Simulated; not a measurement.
Several settings converged on the (111) slab of K2S (cut from a parent of space group no. 225; 6 atoms in the cell)

```
CELL_PARAMETERS angstrom
      5.21346     0.00000     0.00000
      2.60673     4.51499     0.00000
      0.00000     0.00000    20.38522
ATOMIC_POSITIONS crystal
  K  0.00000 0.00000 0.34339
  K  0.66667 0.66667 0.44779
  K  0.33333 0.33333 0.55220
  K  0.00000 0.00000 0.65661
  S  0.33333 0.33333 0.39559
  S  0.66667 0.66667 0.60441
```

Base method: PBE (plane waves, PAW).

Base settings: basis.ecutwfc = 30.9 Ry; kpoints.mp_grid.grid = 5 5 1; hamiltonian.xc = pbe; hamiltonian.pseudopotentials = {kind: paw} (the program's default PAW files); scf.occupations.method = fermi_dirac; scf.occupations.width = 0.0015 Ry.

The count of work is k-points × plane waves × bands × iterations; it is no time. 

**The vacuum**

The mesh stays at the base's, so the ladder's end is converged at best in this setting alone.

Only quantities that move along the ladder and can be compared are tabulated.

```tsv
vacuum between outermost atoms (Å)	free energy less the last step's (meV/atom)	largest difference of a force vector from the last step's (eV/Å)	gap on the mesh (eV)	count of work / last
3.0	48.87	0.538	2.064	0.26
4.0	9.10	0.072	1.807	0.29
5.0	1.98	0.012	1.744	0.31
6.0	0.46	0.003	1.761	0.34
7.0	0.12	0.001	1.804	0.31
8.0	0.04	0.001	1.855	0.34
10.0	0.01	0.000	1.949	0.39
12.0	0.00	0.000	2.003	0.43
14.0	0.00	0.000	2.025	0.48
17.0	0.00	0.000	2.035	0.64
20.0	0.00	0.000	2.037	0.62
25.0	0.00	0.000	2.038	0.74
30.0	0.00	0.000	2.038	1.0
```

Smallest vacuum between outermost atoms (Å) that holds the free energy within 0.5 meV/atom of the last step, with all finer ones: 6.0, at 0.34 of the last step's count of work; the step before is off by 2.0 meV/atom.

Smallest vacuum between outermost atoms (Å) that holds the forces within 0.005 eV/Å of the last step, with all finer ones: 6.0, at 0.34 of the last step's count of work; the step before is off by 0.012 eV/Å.

Smallest vacuum between outermost atoms (Å) that holds the gap on the mesh within 0.05 eV of the last step, with all finer ones: 12.0, at 0.43 of the last step's count of work; the step before is off by 0.089 eV.

**The plane-wave cutoff**

The mesh stays at the base's, so the ladder's end is converged at best in this setting alone.

Only quantities that move along the ladder and can be compared are tabulated.

| basis.ecutwfc | free energy less the last step's (meV/atom) | count of work / last |
|---|---|---|
| 15.4 Ry | 497.43 | 0.14 |
| 18.4 Ry | 103.10 | 0.16 |
| 21.7 Ry | 13.79 | 0.21 |
| 26.1 Ry | 0.60 | 0.27 |
| 30.9 Ry | 0.14 | 0.35 |
| 37.1 Ry | 0.06 | 0.47 |
| 46.3 Ry | 0.02 | 0.65 |
| 61.7 Ry | 0.00 | 1.0 |

Coarsest basis.ecutwfc that holds the free energy within 2 meV/atom of the last step, with all finer ones: 26.1 Ry, at 0.27 of the last step's count of work; the step before is off by 14 meV/atom.

**The depth of the relaxed slab**

On a (111) slab of K2S (cut from a parent of space group no. 225; 3 atoms in the cell), and deeper slabs.

In this ladder: relax = atoms; relax.f_tol = 0.02 eV/Å.

The mesh stays at the base's, so the ladder's end is converged at best in this setting alone.

Only quantities that move along the ladder and can be compared are tabulated.

| atoms | gap on the mesh (eV) | relaxation steps |
|---|---|---|
| 3 | 1.855 | 3 |
| 9 | 2.068 | 3 |
| 12 | 2.094 | 3 |
| 15 | 2.103 | 3 |

Smallest size that holds the gap on the mesh within 0.05 eV of the last step, with all finer ones: 9; the step before is off by 0.25 eV.

On the base run: the starting cell has typed, rounded lattice constants, without a prior relaxation at this level. The slab is cut from that crystal, and its faces are unrelaxed. Its lattice was rescaled by up to half a per cent. Spin polarisation is off, though cut faces can carry moments; a gap of a slab can lie between surface states.

Keys are those of the program.
